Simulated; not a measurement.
Starting geometry of a relaxation of a model of amorphous Ga$_{24}$O$_{38}$Sn, as a machine-learned potential (CHGNet) left it. It is a model cell: composition and starting density were chosen by hand, and all elements were melted together.

```yaml
crystal:
  lattice:
    - [9.23624, 0.00000, 0.00000]
    - [0.00000, 9.23624, 0.00000]
    - [0.00000, 0.00000, 9.23624]
  atoms:
    - { symbol: Ga, position: [0.28749, 0.76127, 0.45534] }
    - { symbol: Ga, position: [0.72143, 0.04163, 0.21398] }
    - { symbol: Ga, position: [0.64660, 0.89247, 0.56167] }
    - { symbol: Ga, position: [0.65613, 0.51275, 0.88524] }
    - { symbol: Ga, position: [0.65492, 0.20866, 0.71700] }
    - { symbol: Ga, position: [0.87388, 0.99831, 0.84104] }
    - { symbol: Ga, position: [0.59473, 0.39846, 0.42180] }
    - { symbol: Ga, position: [0.06301, 0.56042, 0.33383] }
    - { symbol: Ga, position: [0.81217, 0.28051, 0.04110] }
    - { symbol: Ga, position: [0.90822, 0.27531, 0.41031] }
    - { symbol: Ga, position: [0.27385, 0.38053, 0.49493] }
    - { symbol: Ga, position: [0.15587, 0.30607, 0.11297] }
    - { symbol: Ga, position: [0.36845, 0.59666, 0.03772] }
    - { symbol: Ga, position: [0.72300, 0.67055, 0.20012] }
    - { symbol: Ga, position: [0.43181, 0.09289, 0.37045] }
    - { symbol: Ga, position: [0.47402, 0.26969, 0.08508] }
    - { symbol: Ga, position: [0.12833, 0.12501, 0.60771] }
    - { symbol: Ga, position: [0.45605, 0.61554, 0.66876] }
    - { symbol: Ga, position: [0.42101, 0.88973, 0.13070] }
    - { symbol: Ga, position: [0.98441, 0.35445, 0.77244] }
    - { symbol: Ga, position: [0.34454, 0.08371, 0.87224] }
    - { symbol: Ga, position: [0.93871, 0.89084, 0.40410] }
    - { symbol: Ga, position: [0.82211, 0.59836, 0.57786] }
    - { symbol: Ga, position: [0.20536, 0.81389, 0.81872] }
    - { symbol: O, position: [0.80774, 0.86337, 0.24730] }
    - { symbol: O, position: [0.15089, 0.33024, 0.65465] }
    - { symbol: O, position: [0.33254, 0.91774, 0.31268] }
    - { symbol: O, position: [0.18818, 0.67334, 0.98165] }
    - { symbol: O, position: [0.95581, 0.55576, 0.76093] }
    - { symbol: O, position: [0.93864, 0.60651, 0.18256] }
    - { symbol: O, position: [0.98570, 0.08275, 0.45855] }
    - { symbol: O, position: [0.53468, 0.06032, 0.13238] }
    - { symbol: O, position: [0.48520, 0.77629, 0.53950] }
    - { symbol: O, position: [0.00072, 0.36793, 0.99100] }
    - { symbol: O, position: [0.68767, 0.57004, 0.37273] }
    - { symbol: O, position: [0.28936, 0.17448, 0.48230] }
    - { symbol: O, position: [0.69621, 0.00808, 0.72678] }
    - { symbol: O, position: [0.46034, 0.56296, 0.86592] }
    - { symbol: O, position: [0.08750, 0.34171, 0.29712] }
    - { symbol: O, position: [0.77102, 0.33616, 0.82823] }
    - { symbol: O, position: [0.72450, 0.28539, 0.53598] }
    - { symbol: O, position: [0.23575, 0.00178, 0.72561] }
    - { symbol: O, position: [0.66591, 0.59923, 0.69800] }
    - { symbol: O, position: [0.48362, 0.28259, 0.30062] }
    - { symbol: O, position: [0.63934, 0.39184, 0.06233] }
    - { symbol: O, position: [0.97343, 0.14767, 0.75170] }
    - { symbol: O, position: [0.99866, 0.84183, 0.86900] }
    - { symbol: O, position: [0.75277, 0.66088, 0.99190] }
    - { symbol: O, position: [0.45455, 0.43594, 0.56772] }
    - { symbol: O, position: [0.26423, 0.15125, 0.04770] }
    - { symbol: O, position: [0.50272, 0.70579, 0.15134] }
    - { symbol: O, position: [0.32484, 0.41458, 0.09357] }
    - { symbol: O, position: [0.36874, 0.89062, 0.93612] }
    - { symbol: O, position: [0.26107, 0.55733, 0.38755] }
    - { symbol: O, position: [0.61779, 0.02393, 0.41217] }
    - { symbol: O, position: [0.81312, 0.07877, 0.01371] }
    - { symbol: O, position: [0.94501, 0.47410, 0.48082] }
    - { symbol: O, position: [0.80666, 0.22598, 0.24475] }
    - { symbol: O, position: [0.49171, 0.21559, 0.85071] }
    - { symbol: O, position: [0.82733, 0.80230, 0.54924] }
    - { symbol: O, position: [0.08911, 0.76571, 0.39627] }
    - { symbol: O, position: [0.25899, 0.69740, 0.66283] }
    - { symbol: Sn, position: [0.97213, 0.63499, 0.96610] }
```

Computed with PBE, scalar-relativistic without spin-orbit coupling (plane waves to 420 eV, PAW). Sampling: the zone centre alone; Fermi-Dirac width 0.02 eV; no spin polarisation. The cell may change its shape at fixed volume.

Neighbours within Ga-Ga 2.68 Å, Ga-O 2.30 Å, Ga-Sn 2.87 Å, O-O 1.58 Å, O-Sn 2.46 Å, Sn-Sn 3.06 Å count as bonded. Two cations that share two anions don't count as bonded, nor two that share one unless they lie closer than Ga-Ga 2.61 Å, Ga-Sn 2.79 Å, Sn-Sn 2.97 Å.

**Question.** What does the relaxation do?

**Answer.** The energy falls by 8 meV/atom in 21 steps, and the largest force component goes from 0.42 to 0.014 eV/Å. The run converged. Stress components of up to 1.8 GPa stay. Mean coordination at one set of cut-offs (metal atoms count anions alone where O, N, F or Cl are present): Ga 4.58 to 4.54, O 3.03 to 3.00, Sn 5.00 to 5.00.

**Question.** How do the atoms move (Å, apart from the cell's own change and a common shift)?

**Answer.** 
```tsv
atom	dx	dy	dz
O26	-0.57	-0.05	-0.55
O59	-0.03	-0.03	-0.51
O46	0.33	-0.05	0.30
Ga11	-0.12	-0.06	-0.37
O57	-0.18	0.21	-0.22
O43	-0.01	-0.30	-0.09
O35	-0.23	0.05	-0.15
Ga8	-0.03	0.27	0.03
O50	0.18	0.18	-0.11
Ga23	0.16	0.02	0.20
O52	0.07	0.13	0.19
O49	-0.20	0.03	-0.11
Ga16	-0.07	0.02	0.22
Ga4	-0.04	-0.21	-0.06
O61	0.02	0.15	0.14
Ga10	0.13	0.10	0.12
O39	0.16	-0.09	0.05
O54	-0.04	0.15	-0.11
O45	-0.03	-0.17	-0.07
O51	0.02	0.13	-0.13
Ga5	0.06	-0.10	-0.14
O42	0.01	-0.12	-0.13
O44	-0.11	-0.03	0.14
O37	0.17	-0.02	0.03
O55	0.02	0.05	0.16
Ga15	0.01	-0.03	0.16
O48	-0.02	-0.15	-0.06
O31	-0.14	-0.03	0.08
O40	0.08	-0.14	0.00
Ga6	0.09	-0.01	0.12
O33	0.03	-0.01	0.15
O38	-0.03	-0.15	-0.03
O30	0.02	0.15	-0.01
Ga21	0.06	0.01	-0.14
O56	0.06	-0.04	0.12
Ga7	-0.02	0.09	0.09
Ga2	0.02	0.05	0.10
O25	-0.10	0.02	0.06
O32	0.03	0.07	0.09
O53	-0.05	0.10	0.02
Ga14	-0.08	0.00	-0.07
O58	0.05	0.07	0.07
O29	0.09	-0.05	0.02
O36	-0.02	-0.03	0.10
O60	0.03	-0.05	0.09
Ga12	0.05	0.08	-0.04
Ga1	0.06	0.01	0.08
Ga18	-0.05	-0.08	0.00
Ga3	0.07	-0.04	0.05
O41	0.03	0.09	-0.01
O62	-0.03	-0.08	0.01
Ga17	-0.05	-0.07	-0.01
O27	0.07	-0.03	0.05
Ga19	0.01	0.07	0.01
Ga20	-0.01	-0.07	0.02
O34	0.03	0.05	0.04
Ga9	0.02	-0.05	0.04
Ga13	0.02	0.04	-0.04
O28	0.04	-0.02	-0.03
Sn63	0.00	0.04	0.01
Ga22	-0.03	0.00	0.03
Ga24	0.01	-0.02	-0.03
O47	0.01	-0.03	0.02
```
